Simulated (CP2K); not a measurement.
**Convergence test for In₃Ru (P4_2/mnm, 16 atoms in the cell)**

```xyz
16
Lattice="6.9576 0.0000 0.0000 0.0000 6.9576 0.0000 0.0000 0.0000 7.2397" Properties=species:S:1:pos:R:3 pbc="T T T"
In     1.0804     1.0804     1.9077
In     5.8773     5.8773     5.3321
In     2.3984     4.5592     5.5275
In     4.5592     2.3984     1.7122
In     5.8773     5.8773     1.9077
In     1.0804     1.0804     5.3321
In     4.5592     2.3984     5.5275
In     2.3984     4.5592     1.7122
In     3.4788     0.0000     0.0000
In     3.4788     0.0000     3.6199
In     0.0000     3.4788     3.6199
In     0.0000     3.4788     0.0000
Ru     4.5635     4.5635     0.0000
Ru     2.3941     2.3941     0.0000
Ru     5.8729     1.0847     3.6199
Ru     1.0847     5.8729     3.6199
```

Computed with PBEsol, GPW, DZVP-MOLOPT-SR-GTH basis, GTH-PBE potentials (GTH_POTENTIALS) (CP2K 2026.2).

The starting cell comes from a database of computed structures (which also holds hypothetical and non-ambient phases and stackings), without a prior relaxation at this level. Its lattice was rescaled by a random factor within 2.5 % of one. Values carry the incompleteness of an atom-centred basis. The potentials were made for another functional than the one used. Another mesh or the band path of this cell gives a smaller gap, so this value is not converged in the mesh.

Held fixed: CUTOFF = 500 Ry; REL_CUTOFF = 40 Ry; SMEAR/METHOD = FERMI_DIRAC; ELECTRONIC_TEMPERATURE = 580.23 K; XC_FUNCTIONAL = PBE:PBESOL; In/BASIS_SET = DZVP-MOLOPT-SR-GTH; In/POTENTIAL = GTH-PBE-q13; Ru/BASIS_SET = DZVP-MOLOPT-SR-GTH; Ru/POTENTIAL = GTH-PBE-q16; METHOD = GPW; EPS_DEFAULT = 1e-10; NGRIDS = 5; SCF_GUESS = ATOMIC; EPS_SCF = 1e-07; MAX_SCF = 100; ADDED_MOS = 35; MIXING/METHOD = BROYDEN_MIXING; MIXING/ALPHA = 0.2; MIXING/NBUFFER = 10. Moved along with it: GAMMA_CENTERED.

ΔF is the free energy per atom less that of the last row (MONKHORST-PACK 4 4 4).

The series runs over KPOINTS/SCHEME = default; MONKHORST-PACK 2 2 1; MONKHORST-PACK 2 2 2; MONKHORST-PACK 3 3 2; MONKHORST-PACK 3 3 3; MONKHORST-PACK 4 4 3; MONKHORST-PACK 4 4 4.

From which setting on does the energy stay within 1 meV/atom of the last one?

From KPOINTS/SCHEME = MONKHORST-PACK 3 3 3 on; the one before it is off by 1.9 meV/atom.

From which setting on does the pressure stay within 0.1 GPa of the last one?

From KPOINTS/SCHEME = MONKHORST-PACK 3 3 2 on; the one before it is off by 0.14 GPa. The value it settles on is 2.02 GPa at this level of theory and with the other settings as held.

```json
[
 {"KPOINTS/SCHEME": "default", "ΔF (meV/atom)": "-34.4", "pressure (GPa)": "3.08", "largest force (eV/Å)": "0.824", "gap on the mesh (eV)": "–", "k-points": "1"},
 {"KPOINTS/SCHEME": "MONKHORST-PACK 2 2 1", "ΔF (meV/atom)": "-80.6", "pressure (GPa)": "1.44", "largest force (eV/Å)": "0.168", "gap on the mesh (eV)": "0.628", "k-points": "4"},
 {"KPOINTS/SCHEME": "MONKHORST-PACK 2 2 2", "ΔF (meV/atom)": "18.1", "pressure (GPa)": "2.16", "largest force (eV/Å)": "0.149", "gap on the mesh (eV)": "0.390", "k-points": "8"},
 {"KPOINTS/SCHEME": "MONKHORST-PACK 3 3 2", "ΔF (meV/atom)": "1.86", "pressure (GPa)": "2.06", "largest force (eV/Å)": "0.218", "gap on the mesh (eV)": "0.425", "k-points": "10"},
 {"KPOINTS/SCHEME": "MONKHORST-PACK 3 3 3", "ΔF (meV/atom)": "-0.75", "pressure (GPa)": "2.02", "largest force (eV/Å)": "0.232", "gap on the mesh (eV)": "0.504", "k-points": "14"},
 {"KPOINTS/SCHEME": "MONKHORST-PACK 4 4 3", "ΔF (meV/atom)": "-0.23", "pressure (GPa)": "2.02", "largest force (eV/Å)": "0.240", "gap on the mesh (eV)": "0.484", "k-points": "26"},
 {"KPOINTS/SCHEME": "MONKHORST-PACK 4 4 4", "ΔF (meV/atom)": "0.00", "pressure (GPa)": "2.02", "largest force (eV/Å)": "0.236", "gap on the mesh (eV)": "0.390", "k-points": "36"}
]
```

The gap is read on the k-point mesh of the run and can differ from the gap over the whole zone at this level.
